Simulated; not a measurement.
The reference is Si in the diamond structure (space group Fd-3m, No. 227; a = 5.4443 Å). Axes: x, y, z lie along the cube axes.

Calculations: r2SCAN/PAW, no SOC.

For the base:

The shortest interatomic distance is 2.357 Å.

One thing is altered: the cell is compressed by 1.00 % along z with no lateral relaxation; the atoms relax in the strained cell.

Estimate the effect on the hole mass.

In the base, three valence bands meet at Γ, with hole masses of 0.17, 0.25 and 0.25 mₑ along each cube axis. The strain splits them and leaves a single band on top, whose hole mass is 0.18 mₑ along z and 0.24 mₑ across.

What does the calculation give for the shortest interatomic distance after the change?

The shortest interatomic distance falls by 0.0078 Å to 2.350 Å.

What happens to the energy relative to the base?

The energy goes up by 1.1 meV/atom.

The levels and masses belong to the bands next to the band gap. Masses are band curvatures over ±0.01 Å⁻¹ around the edge. Whether these cells are dynamically stable was not tested.
